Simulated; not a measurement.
**Relaxation of the atoms of MoSi2 (I4/mmm, 3 atoms in the cell) at several settings**

```yaml
crystal:
  lattice:
    - [-1.59665, 1.59665, 3.90459]
    - [1.59665, -1.59665, 3.90459]
    - [1.59665, 1.59665, -3.90459]
  atoms:
    - { symbol: Si, position: [0.66500, 0.66500, 0.00000] }
    - { symbol: Si, position: [0.33500, 0.33500, 0.00000] }
    - { symbol: Mo, position: [0.00000, 0.00000, 0.00000] }
```

Base: PBE, PAW files. Its settings: kpoints.mp_grid.grid = 10 10 10; hamiltonian.xc = pbe; hamiltonian.pseudopotentials = {kind: paw} (the program's default PAW files); scf.occupations.method = gaussian; scf.occupations.width = 0.1 eV. Starting volume 13.27 Å³ per atom.

Each line gives the change from the base single point and the result:

- atoms moved at random; relax: default → atoms; relax.f_tol: default → 0.1 eV/Å: pressure 5.02 GPa; largest force (vector length) 0.009 eV/Å; relaxation steps 3; free energy against the base single point 0.0 meV/atom.
- atoms moved at random; scf.convergence.dr2_threshold: default (1e-07 eV) → 0.001 eV; relax: default → atoms; relax.f_tol: default → 0.03 eV/Å: pressure 5.02 GPa; largest force (vector length) 0.008 eV/Å; relaxation steps 3; free energy against the base single point 0.0 meV/atom.

The starting cell has typed, rounded lattice constants, without a prior relaxation at this level. Its lattice was rescaled by a random factor within 2.5 % of one. Spin polarisation is off. The program's pressure includes its estimate of the finite-basis (Pulay) stress.

Left out of this page: 1 run of the series outside the window shown, repeating another row's setting, or not comparable.

Keys are those of the program.
